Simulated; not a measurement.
A 32-atom cell of Zn(O,S) started in the wurtzite structure, site fractions O 0.500, S 0.500, short-range order 0.00 in the first shell of the mixed sites (0 is random, a negative value favours unlike neighbours), space group P1 at the end. The mixed sublattice has 16 sites.

The mixing enthalpy is taken against the end members in the wurtzite type (which need not be the stable form of ZnS), relaxed in the same cell and mesh.

These are PBE (plane waves to 420 eV, PAW) values and carry that method's errors. Spin–orbit coupling is left out; PBE gaps are too small against experiment. Its k-point mesh 4×4×2, Fermi–Dirac width 0.01 eV.

```csv
cell,energy at zero smearing (eV),PBE gap (eV)
ZnO,-62189.539,0.743
ZnS,-67563.657,2.081
Zn2OS,-64873.458,0.396
```

Task: Work out the mixing enthalpy per mixed site and the interaction parameter Ω of a regular solution, and the gap bowing b.

Result: With x = 8/16 of the second end member, ΔH = [-64873.458 − 8/16 × (-62189.539) − 8/16 × (-67563.657)] / 16 = 196 meV against the separate end members. Ω = ΔH / x(1 − x) = 785 meV. b = [0.500 × 0.743 + 0.500 × 2.081 − 0.396] / x(1 − x) = 4.1 eV, from this one cell.
